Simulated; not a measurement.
Results of PBEsol (plane waves, PAW) for CsCl-type CoAl.

A relaxed, unreconstructed slab of the (110) face has 16 atoms, two equal faces of 11.274 Å² each and an energy of -44946.8053 eV. A bulk cell of 4 atoms with the same orientation and in-plane k mesh has -11237.5502 eV. Energies are extrapolated to zero smearing.

Run with plane-wave cutoff 500 eV, 20×14×1 k mesh (along the axes of the cell as run), Fermi–Dirac smearing 0.1 eV, scalar-relativistic PAW data made under PBE.

Worked out: γ = (E_slab − N E_bulk per atom)/2A = [-44946.8053 − 16 × (-11237.5502/4)]/(2 × 11.274) = 0.1506 eV/Å². With 16.022 J/m² per eV/Å² this is 2.41 J/m², or 1.70 eV per surface cell and face.
